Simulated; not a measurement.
**LaAlO3: response to strain**

Consider LaAlO$_{3}$ in the cubic perovskite structure (space group Pm-3m, No. 221; a = 3.812 Å). Axes: x, y, z lie along the cube axes.

Strains are applied to the cell and any free atomic positions relax; under biaxial strain the out-of-plane vector relaxes too.

The values are results of PBE, PAW, 420 eV (spin-orbit coupling left out), earlier PAW set, not measurements.

Notes on the quantities. pressure: mean of the normal stresses, compression positive.

| variant | pressure | band gap | volume per atom | smallest direct gap | space group |
|---|---|---|---|---|---|
| base | 0.00 GPa | 3.50 eV | 11.08 Å³ | 3.63 eV | Pm-3m (No. 221) |
| biaxial strain −3.45 %, plane normal [001], relaxed out of plane | 9.84 GPa | 2.75 eV | 10.62 Å³ | 3.17 eV | P4/mmm (No. 123) |
| biaxial strain +1.87 %, plane normal [110], relaxed out of plane | ? | 3.26 eV | 11.39 Å³ | 3.39 eV | Cmmm (No. 65) |
| biaxial strain −4.74 %, plane normal [111], relaxed out of plane | 17.15 GPa | 3.35 eV | ? | – | R-3m (No. 166) |
| isotropic strain +3.51 % | -15.94 GPa | 3.31 eV | 12.29 Å³ | 3.52 eV | Pm-3m (No. 221) |
| isotropic strain +5.51 % | -21.93 GPa | 3.20 eV | 13.01 Å³ | ? | Pm-3m (No. 221) |
| uniaxial strain ε_zz = +3.76 % | -6.28 GPa | ? | 11.50 Å³ | 3.32 eV | P4/mmm (No. 123) |

Problem. Complete the table.

Solution. 
- biaxial strain +1.87 %, plane normal [110], relaxed out of plane, pressure: -4.87 GPa
- biaxial strain −4.74 %, plane normal [111], relaxed out of plane, volume per atom: 10.30 Å³
- isotropic strain +5.51 %, smallest direct gap: 3.42 eV
- uniaxial strain ε_zz = +3.76 %, band gap: 2.99 eV

Gaps are Kohn–Sham eigenvalue differences; semilocal functionals usually give less than the measured gap. No phonon test of stability was made. Many cubic perovskites are stable only at high temperature; tilts and polar distortions were not tested.
